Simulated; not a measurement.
Take Nb in the bcc (W type) structure (space group Im-3m, No. 229; relaxed with 0.1 eV smearing) as the base.

```
CELL_PARAMETERS angstrom
     -1.65574     1.65574     1.65574
      1.65574    -1.65574     1.65574
      1.65574     1.65574    -1.65574
ATOMIC_POSITIONS crystal
  Nb 0.00000 0.00000 0.00000
```

Cartesian axes are those of the cell as printed.

Calculations: PBE (PAW, without spin-orbit coupling).

It is then changed as follows: the cell is stretched by 2.00 % along z with no lateral relaxation; the atoms relax in the strained cell.

Q: Predict the new stress.

A: The stress (xx, yy, zz, yz, xz, xy; compression positive) amounts to (-2.5, -2.5, -4.6, 0.0, 0.0, 0.0) GPa.

Q: Estimate the effect on the energy relative to the base.

A: The energy increases by 5.3 meV/atom.

Stability against distortions was not tested. The final runs are not spin-polarised.
